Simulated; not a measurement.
Start of a relaxation of (CdSe)7/(HgS)9 zinc blende (110) superlattice on CdSe (CdSe and HgS held in this type, which need not be the stable form):

```xyz
32
Lattice="4.3817 0.0000 0.0000 0.0000 6.1948 0.0000 0.0000 0.0000 33.9737" Properties=species:S:1:pos:R:3 pbc="T T T"
Cd     0.0000     0.0000     0.0000
Se     2.1908     1.5487     0.0000
Cd     2.1908     3.0974     2.1908
Se     0.0000     4.6461     2.1908
Cd     0.0000     0.0000     4.3817
Se     2.1908     1.5487     4.3817
Cd     2.1908     3.0974     6.5725
Se     0.0000     4.6461     6.5725
Cd     0.0000     0.0000     8.7633
Se     2.1908     1.5487     8.7633
Cd     2.1908     3.0974    10.9542
Se     0.0000     4.6461    10.9542
Cd     0.0000     0.0000    13.1450
Se     2.1908     1.5487    13.1450
Hg     2.1908     3.0974    15.2758
S      0.0000     4.6461    15.2758
Hg     0.0000     0.0000    17.3467
S      2.1908     1.5487    17.3467
Hg     2.1908     3.0974    19.4176
S      0.0000     4.6461    19.4176
Hg     0.0000     0.0000    21.4885
S      2.1908     1.5487    21.4885
Hg     2.1908     3.0974    23.5594
S      0.0000     4.6461    23.5594
Hg     0.0000     0.0000    25.6303
S      2.1908     1.5487    25.6303
Hg     2.1908     3.0974    27.7011
S      0.0000     4.6461    27.7011
Hg     0.0000     0.0000    29.7720
S      2.1908     1.5487    29.7720
Hg     2.1908     3.0974    31.8429
S      0.0000     4.6461    31.8429
```

These are PBE (plane waves to 420 eV, PAW) values and carry that method's errors. No spin–orbit coupling. Its k-point mesh 7×5×1, Fermi–Dirac width 0.01 eV.

Held fixed: cell quantities a, b, angles; free forces relaxed under 0.02 eV/Å.

### Question
What does it relax into, and how much energy is released?

### Answer
The energy falls by 0.099 eV, and the end has space group Pmm2, which the start had and the run cannot lower.

```xyz
32
Lattice="4.3817 0.0000 0.0000 0.0000 6.1948 0.0000 0.0000 0.0000 33.8025" Properties=species:S:1:pos:R:3 pbc="T T T"
Cd     0.0000    -0.0662    -0.0616
Se     2.1908     1.4934    -0.0218
Cd     2.1908     3.0407     2.1686
Se     0.0000     4.5926     2.1484
Cd     0.0000    -0.0590     4.3428
Se     2.1908     1.4893     4.3541
Cd     2.1908     3.0440     6.5394
Se     0.0000     4.5914     6.5394
Cd     0.0000    -0.0590     8.7360
Se     2.1908     1.4893     8.7247
Cd     2.1908     3.0407    10.9102
Se     0.0000     4.5926    10.9303
Cd     0.0000    -0.0662    13.1403
Se     2.1908     1.4934    13.1005
Hg     2.1908     3.1704    15.2350
S      0.0000     4.6299    15.2337
Hg     0.0000     0.0956    17.2784
S      2.1908     1.5505    17.2936
Hg     2.1908     3.1947    19.3452
S      0.0000     4.6544    19.3326
Hg     0.0000     0.0902    21.3872
S      2.1908     1.5542    21.3888
Hg     2.1908     3.1885    23.4406
S      0.0000     4.6529    23.4406
Hg     0.0000     0.0902    25.4941
S      2.1908     1.5542    25.4925
Hg     2.1908     3.1947    27.5361
S      0.0000     4.6544    27.5487
Hg     0.0000     0.0956    29.6029
S      2.1908     1.5505    29.5877
Hg     2.1908     3.1704    31.6462
S      0.0000     4.6299    31.6476
```
